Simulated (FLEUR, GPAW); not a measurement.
A FLEUR input for a self-consistent single point of Ti2Cu (I4/mmm, 3 atoms in the cell) (DFT, PBEsol, all-electron FLAPW (FLEUR), scalar-relativistic valence):

Input of the input generator:

```
Ti2Cu crystal
&input film=f /
-2.8099679453 2.8099679453 10.2165397311
2.8099679453 -2.8099679453 10.2165397311
2.8099679453 2.8099679453 -10.2165397311
1.0
1.0 1.0 1.0

3
22 0.6613600000 0.6613600000 0.0000000000
22 0.3386400000 0.3386400000 0.0000000000
29 0.0000000000 0.0000000000 0.0000000000

&comp jspins=1 /
&exco xctyp='PBEs' /
&kpt div1=11 div2=11 div3=11 /
&end /
```

```xml
<?xml version="1.0" encoding="UTF-8" standalone="no"?>
<fleurInput fleurInputVersion="0.39">
   <comment>
      Ti2Cu crystal                                                                                       
   </comment>
   <calculationSetup>
      <cutoffs Kmax="4.2" Gmax="16.8" GmaxXC="16.8" numbands="0"/>
      <scfLoop itmax="60" minDistance="0.00001" maxIterBroyd="99" imix="Anderson" alpha="0.05" precondParam="0.0" spinf="2.0"/>
      <coreElectrons ctail="T" frcor="F" kcrel="0" coretail_lmax="0"/>
      <xcFunctional name="PBEs" relativisticCorrections="F"/>
      <magnetism jspins="1"/>
      <soc l_soc="F" theta="0.0" phi="0.0" spav="F"/>
      <expertModes spex="0" secvar="F"/>
      <geometryOptimization l_f="T" forcealpha="1.0" forcemix="BFGS" epsdisp="0.00001" epsforce="0.00001"/>
      <ldaU l_linMix="F" mixParam="0.05" spinf="1.0"/>
   </calculationSetup>
   <cell>
      <bzIntegration valenceElectrons="35.0" mode="hist" fermiSmearingEnergy="0.00499791">
         <kPointListSelection listName="default-1"/>
         <!-- k-points included here -->
         <xi:include xmlns:xi="http://www.w3.org/2001/XInclude" href="kpts.xml"> </xi:include>
      </bzIntegration>
      <!-- symmetry operations included here -->
      <xi:include xmlns:xi="http://www.w3.org/2001/XInclude" href="sym.xml"> </xi:include>
      <bulkLattice scale="1.0">
         <bravaisMatrix>
            <row-1>   -2.8099679452999999     2.8099679452999999    10.2165397310999992</row-1>
            <row-2>    2.8099679452999999    -2.8099679452999999    10.2165397310999992</row-2>
            <row-3>    2.8099679452999999     2.8099679452999999   -10.2165397310999992</row-3>
         </bravaisMatrix>
      </bulkLattice>
   </cell>
   <atomSpecies>
      <species name="Titanium (Ti)" element="Ti" atomicNumber="22">
         <mtSphere radius="2.41" gridPoints="833" logIncrement="0.015"/>
         <atomicCutoffs lmax="10" lnonsphr="8"/>
         <electronConfig flipSpins="F">
            <coreConfig>(1s1/2) (2s1/2) (2p1/2) (2p3/2)</coreConfig>
            <valenceConfig>(3s1/2) (3p1/2) (3p3/2) (4s1/2) (3d3/2) (3d5/2)</valenceConfig>
            <stateOccupation state="(3d3/2)" spinUp="0.4" spinDown="0.4"/>
            <stateOccupation state="(3d5/2)" spinUp="0.6" spinDown="0.6"/>
         </electronConfig>
         <energyParameters s="4" p="4" d="3" f="4"/>
         <lo type="SCLO" l="0" n="3" eDeriv="0"/>
         <lo type="SCLO" l="1" n="3" eDeriv="0"/>
      </species>
      <species name="Copper (Cu)" element="Cu" atomicNumber="29">
         <mtSphere radius="2.41" gridPoints="833" logIncrement="0.015"/>
         <atomicCutoffs lmax="10" lnonsphr="8"/>
         <electronConfig flipSpins="F">
            <coreConfig>(1s1/2) (2s1/2) (2p1/2) (2p3/2) (3s1/2) (3p1/2) (3p3/2)</coreConfig>
            <valenceConfig>(4s1/2) (3d3/2) (3d5/2)</valenceConfig>
            <stateOccupation state="(4s1/2)" spinUp="0.5" spinDown="0.5"/>
         </electronConfig>
         <energyParameters s="4" p="4" d="3" f="4"/>
         <lo type="HELO" l="2" n="4" eDeriv="0"/>
      </species>
   </atomSpecies>
   <atomGroups>
      <atomGroup species="Titanium (Ti)">
         <relPos label="                   1">-.3386400000 -.3386400000 .0000000000</relPos>
         <relPos label="                   2">.3386400000 .3386400000 .0000000000</relPos>
         <force calculate="T" relaxXYZ="TTT"/>
      </atomGroup>
      <atomGroup species="Copper (Cu)">
         <relPos label="                   3">.0000000000 .0000000000 .0000000000</relPos>
         <force calculate="T" relaxXYZ="TTT"/>
      </atomGroup>
   </atomGroups>
   <output dos="F" band="F" slice="F">
      <checks vchk="F" cdinf="F"/>
      <bandDOS minEnergy="-.5*Htr" maxEnergy="0.5*Htr" sigma="0.015" storeEVData="T"/>
      <vacuumDOS vacdos="F" integ="F" star="F" nstars="0" locx1="0.0" locy1="0.0" locx2="0.0" locy2="0.0" nstm="0" tworkf="0.0"/>
      <unfoldingBand unfoldBand="F" supercellX="1" supercellY="1" supercellZ="1"/>
      <plotting iplot="0" polar="F">
         <plot TwoD="T" vec1="  1.0  0.0  0.0" vec2="  0.0  1.0  0.0" vec3="  0.0  0.0  1.0" zero="  0.0  0.0  0.0" file="plot"/>
      </plotting>
      <chargeDensitySlicing numkpt="0" minEigenval="0.0" maxEigenval="0.0" nnne="0" pallst="F"/>
      <specialOutput eonly="F"/>
      <magneticCircularDichroism mcd="F" energyLo="-10.0" energyUp="0.0"/>
   </output>
  <!-- We include the file relax.xml here to enable relaxations (see documentation) -->
  <xi:include xmlns:xi="http://www.w3.org/2001/XInclude" href="relax.xml"> <xi:fallback/> </xi:include>
</fleurInput>
```

**Question.** Write the same calculation as an input for GPAW.

**Answer.** One input that does it (others would too):

```python
from ase import Atoms
from ase.units import GPa
from gpaw import GPAW

atoms = Atoms(['Ti', 'Ti', 'Cu'],
              cell=[[-1.486971, 1.486971, 5.406360],
                    [1.486971, -1.486971, 5.406360],
                    [1.486971, 1.486971, -5.406360]],
              positions=[[0.000000, -0.000000, 7.151100],
                         [-0.000000, 0.000000, 3.661620],
                         [0.000000, 0.000000, 0.000000]],
              pbc=True)

calc = GPAW(mode={'name': 'pw', 'ecut': 850},
            xc='PBEsol',
            kpts=(11, 11, 11),
            occupations={'name': 'fermi-dirac', 'width': 0.136},
            nbands=-9,
            convergence={'density': 1e-05, 'energy': 1e-05},
            symmetry={'symmorphic': False, 'tolerance': 0.0005},
            maxiter=120,
            txt='-')

atoms.calc = calc

energy = atoms.get_potential_energy()
print('Energy (eV):', round(energy, 6))
forces = atoms.get_forces()
print('Forces (eV/Ang):')
print(forces.round(5))
stress = atoms.get_stress()
print('Stress (GPa, Voigt):', (stress / GPa).round(4))
```

Basis, cutoffs, solver keys and any potentials are the target program's own. This input uses DFT PBEsol, plane waves, GPAW PAW datasets PBEsol (made by gpaw-setup).

The starting cell comes from a database of computed structures (which also holds hypothetical and non-ambient phases and stackings), without a prior relaxation at this level. Its lattice was rescaled by a random factor within 2.5 % of one.
